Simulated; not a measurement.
The reference is CdS in the zinc blende structure (space group F-43m, No. 216; a = 5.9267 Å). Axes: x, y, z lie along the cube axes.

Calculations: PBE, PAW, 420 eV (no SOC).

Before the change:

```
Quantity    Value
--------  -------
Band gap  1.04 eV
```

Now apply this change: biaxial strain −1.00 %, plane normal [001], relaxed out of plane (Cartesian); in-plane vectors clamped, the third vector and the atoms free.

What happens to the band gap?

The band gap shrinks by 0.01 eV, from 1.04 eV to 1.03 eV.

Estimate the effect on the out-of-plane strain.

The out-of-plane strain amounts to +1.39 %.

Estimate the effect on the in-plane stress.

The mean in-plane stress (compression positive) is +0.5 GPa.

Stability against distortions was not tested.
